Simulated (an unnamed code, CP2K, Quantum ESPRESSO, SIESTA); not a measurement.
## Code comparison for CaClF (P1, 6 atoms in the cell)

Self-consistent single point, at a second geometry (atoms moved at random). First geometry:

```
CELL_PARAMETERS angstrom
      3.87066     0.00000     0.00000
      0.00000     3.87066     0.00000
      0.00000     0.00000     6.83236
ATOMIC_POSITIONS crystal
  Ca 0.00000 0.50000 0.80483
  Ca 0.50000 0.00000 0.19517
  Cl 0.50000 0.00000 0.64510
  Cl 0.00000 0.50000 0.35490
  F  0.50000 0.50000 0.00000
  F  0.00000 0.00000 0.00000
```

Second geometry:
```
CELL_PARAMETERS angstrom
      3.87066     0.00000     0.00000
      0.00000     3.87066     0.00000
      0.00000     0.00000     6.83236
ATOMIC_POSITIONS crystal
  Ca 0.99514 0.49218 0.81203
  Ca 0.49379 0.00822 0.19206
  Cl 0.50333 0.00861 0.64551
  Cl 0.99501 0.48692 0.35885
  F  0.51237 0.51294 0.99408
  F  0.00036 0.99113 0.99746
```

Shared settings, as the unnamed code writes them: kpoints.mp_grid.grid = 7 7 4; scf.occupations.method = fermi_dirac; scf.occupations.width = 0.05 eV. Potentials and cutoffs stand in the table.

```json
[
 {"code": "Quantum ESPRESSO", "model": "LDA (PZ), GBRV 1.5 ultrasoft (LDA) pseudopotentials", "ΔF from the first geometry (meV/atom)": "6.1", "pressure (GPa)": "-4.48", "largest force (eV/Å)": "0.533", "gap on the mesh (eV)": "5.363", "cutoff": "40 Ry"},
 {"code": "unnamed code", "model": "LDA (PW92), default PAW files made with PBE", "ΔF from the first geometry (meV/atom)": "6.1", "pressure (GPa)": "-4.64", "largest force (eV/Å)": "0.532", "gap on the mesh (eV)": "5.364", "cutoff": "420 eV"},
 {"code": "CP2K", "model": "LDA (Pade form), GPW, DZVP-MOLOPT-SR-GTH basis, GTH-PADE potentials (GTH_POTENTIALS)", "ΔF from the first geometry (meV/atom)": "9.5", "pressure (GPa)": "-3.10", "largest force (eV/Å)": "0.543", "gap on the mesh (eV)": "5.577", "cutoff": "grid 550 Ry"},
 {"code": "SIESTA", "model": "LDA PW92, numerical atomic orbitals TZP, PseudoDojo LDA standard norm-conserving potentials (rewritten from UPF to PSML)", "ΔF from the first geometry (meV/atom)": "10.6", "pressure (GPa)": "-3.15", "largest force (eV/Å)": "0.692", "gap on the mesh (eV)": "5.660", "cutoff": "grid 300 Ry"}
]
```

Size of the force on each atom (eV/Å): Sizes of forces hide their directions.

```tsv
code	Ca1	Ca2	Cl3	Cl4	F5	F6
Quantum ESPRESSO	0.311	0.148	0.131	0.312	0.533	0.308
unnamed code	0.305	0.150	0.131	0.312	0.532	0.308
CP2K	0.532	0.181	0.146	0.298	0.543	0.346
SIESTA	0.672	0.229	0.198	0.266	0.692	0.334
```

Gaps are read on the mesh.

The spread over the programs that give each value: ΔF from the first geometry within 4.5 meV/atom; pressure within 1.54 GPa; largest force within 0.160 eV/Å; gap on the mesh within 0.297 eV.

CP2K and SIESTA use small atom-centred bases, whose incompleteness enters pressures, forces and empty levels differently from a plane-wave cutoff. The unnamed code's pressure is given at a fixed set of plane waves, as the other plane-wave codes print theirs; with its correction for the finite basis it is -4.31 GPa (the shift of 0.33 GPa shows how far the cutoff is from converged). The same LDA comes in different parametrisations, which differ slightly. In the pressure, CP2K (by 1.46) and SIESTA (by 1.40) lie more than 1 GPa from the median of the plane-wave programs. In the gap, CP2K (by 0.214) and SIESTA (by 0.296) lie more than 0.12 eV from the median of the plane-wave programs. In the force vectors, CP2K (by 0.246) and SIESTA (by 0.371) lie more than 0.08 eV/Å from the median of the plane-wave programs.

The starting cell comes from a database of computed structures (which also holds hypothetical and non-ambient phases and stackings), without a prior relaxation at this level. Its lattice was rescaled by a random factor within 2.5 % of one. For this run, on top of that: atoms moved at random.

Keys are those of the unnamed code.
